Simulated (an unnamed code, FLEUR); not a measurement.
An unnamed-code input for a self-consistent single point of ScF₃ (C2, 4 atoms in the cell) (DFT, LDA (PW92), plane waves, PAW files made with PBE):

Unnamed-code input:
```yaml
crystal:
  lattice:
    - [2.282836, -3.069727, 0.000000]
    - [2.282836, 3.069727, 0.000000]
    - [-1.689198, 0.000000, 3.655223]
  atoms:
    - { symbol: Sc, position_ang: [2.282836, 3.001333, 0.000000] }
    - { symbol: F, position_ang: [1.671008, 1.363511, 3.113409] }
    - { symbol: F, position_ang: [1.205466, 1.363511, 0.541814] }
    - { symbol: F, position_ang: [1.438237, -2.658629, 1.827611] }
kpoints:
  mp_grid:
    grid: [8, 8, 7]
hamiltonian:
  xc: lda
  pseudopotentials:
    paw: { folder: ./paw }
    kind: paw
scf:
  occupations:
    method: fixed
output:
  forces: true
  eigenvalues: true
  stress: true
```

Translate this input to FLEUR.

One input that does it, except for the stress, which it doesn't compute (others would too):

Input of the input generator:

```
ScF3 FLAPW
&input film=f /
2.2828360000 -3.0697270000 -0.0000000000
2.2828360000 3.0697270000 -0.0000000000
-1.6891980000 0.0000000000 3.6552230000
1.8897261246
1.0 1.0 1.0

4
21 0.0111400000 0.9888600000 0.0000000000
9 0.4590400000 0.9032200000 0.8517700000
9 0.0967800000 0.5409600000 0.1482300000
9 0.9330400000 0.0669600000 0.5000000000

&comp jspins=1 /
&exco xctyp='pz' /
&kpt div1=8 div2=8 div3=7 gamma=t /
&end /
```

```xml
<?xml version="1.0" encoding="UTF-8" standalone="no"?>
<fleurInput fleurInputVersion="0.39">
   <comment>
      ScF3 FLAPW                                                                                          
   </comment>
   <calculationSetup>
      <cutoffs Kmax="4.7" Gmax="18.8" GmaxXC="18.8" numbands="0"/>
      <scfLoop itmax="80" minDistance="0.00001" maxIterBroyd="15" imix="Anderson" alpha="0.05" precondParam="0.0" spinf="2.0"/>
      <coreElectrons ctail="T" frcor="F" kcrel="0" coretail_lmax="0"/>
      <xcFunctional name="pz" relativisticCorrections="F"/>
      <magnetism jspins="1"/>
      <soc l_soc="F" theta="0.0" phi="0.0" spav="F"/>
      <expertModes spex="0" secvar="F"/>
      <geometryOptimization l_f="T" forcealpha="1.0" forcemix="BFGS" epsdisp="0.00001" epsforce="0.00001"/>
      <ldaU l_linMix="F" mixParam="0.05" spinf="1.0"/>
   </calculationSetup>
   <cell>
      <bzIntegration valenceElectrons="32.0" mode="hist" fermiSmearingEnergy="0.0001">
         <kPointListSelection listName="default-1"/>
         <!-- k-points included here -->
         <xi:include xmlns:xi="http://www.w3.org/2001/XInclude" href="kpts.xml"> </xi:include>
      </bzIntegration>
      <!-- symmetry operations included here -->
      <xi:include xmlns:xi="http://www.w3.org/2001/XInclude" href="sym.xml"> </xi:include>
      <bulkLattice scale="1.0">
         <bravaisMatrix>
            <row-1>    4.3139348273773654    -5.8009433072899839     0.0000000000000000</row-1>
            <row-2>    4.3139348273773654     5.8009433072899839     0.0000000000000000</row-2>
            <row-3>   -3.1921215902220705     0.0000000000000000     6.9073703943387850</row-3>
         </bravaisMatrix>
      </bulkLattice>
   </cell>
   <atomSpecies>
      <species name="Scandium (Sc)" element="Sc" atomicNumber="21">
         <mtSphere radius="2.19" gridPoints="757" logIncrement="0.016"/>
         <atomicCutoffs lmax="8" lnonsphr="6"/>
         <electronConfig flipSpins="F">
            <coreConfig>(1s1/2) (2s1/2) (2p1/2) (2p3/2)</coreConfig>
            <valenceConfig>(3s1/2) (3p1/2) (3p3/2) (4s1/2) (3d3/2) (3d5/2)</valenceConfig>
            <stateOccupation state="(3d3/2)" spinUp="0.2" spinDown="0.2"/>
            <stateOccupation state="(3d5/2)" spinUp="0.3" spinDown="0.3"/>
         </electronConfig>
         <energyParameters s="4" p="4" d="3" f="4"/>
         <lo type="SCLO" l="0" n="3" eDeriv="0"/>
         <lo type="SCLO" l="1" n="3" eDeriv="0"/>
      </species>
      <species name="Fluorine (F)" element="F" atomicNumber="9">
         <mtSphere radius="1.24" gridPoints="431" logIncrement="0.024"/>
         <atomicCutoffs lmax="6" lnonsphr="4"/>
         <electronConfig flipSpins="F">
            <coreConfig>(1s1/2)</coreConfig>
            <valenceConfig>(2s1/2) (2p1/2) (2p3/2)</valenceConfig>
            <stateOccupation state="(2p1/2)" spinUp="0.8333333333333" spinDown="0.8333333333333"/>
            <stateOccupation state="(2p3/2)" spinUp="1.6666666666667" spinDown="1.6666666666667"/>
         </electronConfig>
         <energyParameters s="2" p="2" d="3" f="4"/>
      </species>
   </atomSpecies>
   <atomGroups>
      <atomGroup species="Scandium (Sc)">
         <relPos label="                   1">.0111400000 -.0111400000 .0000000000</relPos>
         <force calculate="T" relaxXYZ="TTT"/>
      </atomGroup>
      <atomGroup species="Fluorine (F)">
         <relPos label="                   2">.4590400000 -.0967800000 -.1482300000</relPos>
         <relPos label="                   3">.0967800000 -.4590400000 .1482300000</relPos>
         <force calculate="T" relaxXYZ="TTT"/>
      </atomGroup>
      <atomGroup species="Fluorine (F)">
         <relPos label="                   4">-.0669600000 .0669600000 1.000/2.000</relPos>
         <force calculate="T" relaxXYZ="TTT"/>
      </atomGroup>
   </atomGroups>
   <output dos="F" band="F" slice="F">
      <checks vchk="F" cdinf="F"/>
      <bandDOS minEnergy="-.5*Htr" maxEnergy="0.5*Htr" sigma="0.015" storeEVData="T"/>
      <vacuumDOS vacdos="F" integ="F" star="F" nstars="0" locx1="0.0" locy1="0.0" locx2="0.0" locy2="0.0" nstm="0" tworkf="0.0"/>
      <unfoldingBand unfoldBand="F" supercellX="1" supercellY="1" supercellZ="1"/>
      <plotting iplot="0" polar="F">
         <plot TwoD="T" vec1="  1.0  0.0  0.0" vec2="  0.0  1.0  0.0" vec3="  0.0  0.0  1.0" zero="  0.0  0.0  0.0" file="plot"/>
      </plotting>
      <chargeDensitySlicing numkpt="0" minEigenval="0.0" maxEigenval="0.0" nnne="0" pallst="F"/>
      <specialOutput eonly="F"/>
      <magneticCircularDichroism mcd="F" energyLo="-10.0" energyUp="0.0"/>
   </output>
  <!-- We include the file relax.xml here to enable relaxations (see documentation) -->
  <xi:include xmlns:xi="http://www.w3.org/2001/XInclude" href="relax.xml"> <xi:fallback/> </xi:include>
</fleurInput>
```

Basis, cutoffs, solver keys and any potentials are the target program's own. This input uses DFT, LDA (Perdew-Zunger), all-electron FLAPW (FLEUR), scalar-relativistic valence. LDA parametrisations can differ slightly between programs.

The starting cell comes from a database of computed structures (which also holds hypothetical and non-ambient phases and stackings), without a prior relaxation at this level. Its lattice was rescaled by a random factor within 2.5 % of one.
